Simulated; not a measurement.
For antifluorite Na2Te, PBE (plane waves, PAW) gives:

| Property | Result |
|---|---|
| lattice constant a | 7.332 Å |
| cohesive energy | 2.47 eV/atom |
| formation enthalpy | -0.939 eV/atom |

### Question
What does PBE0 (PAW) give for the same quantities?

### Answer

- lattice constant a: 7.287 Å (shrinks by 0.6 %)
- cohesive energy: 2.49 eV/atom (stays essentially unchanged)
- formation enthalpy: -1.081 eV/atom (moves by -0.142 eV/atom)

For comparison: formation enthalpy -1.156 ± 0.09 eV/atom (measured, 298 K, copied from a table, unchecked, no zero-point or thermal correction; as tabulated in Wang et al. (2021), doi:10.1038/s41598-021-94550-5).

Changes are worked out from the printed values.

Unless a cell is named, each level is at its own relaxed cell (PBE 32.84, PBE0 32.24 Å³/atom).

Levels without +SOC leave out spin–orbit coupling, which shifts energies and cells of such heavy elements.

The program's density-functional and Hartree–Fock values are scalar-relativistic unless marked +SOC, with PAW data made under PBE.
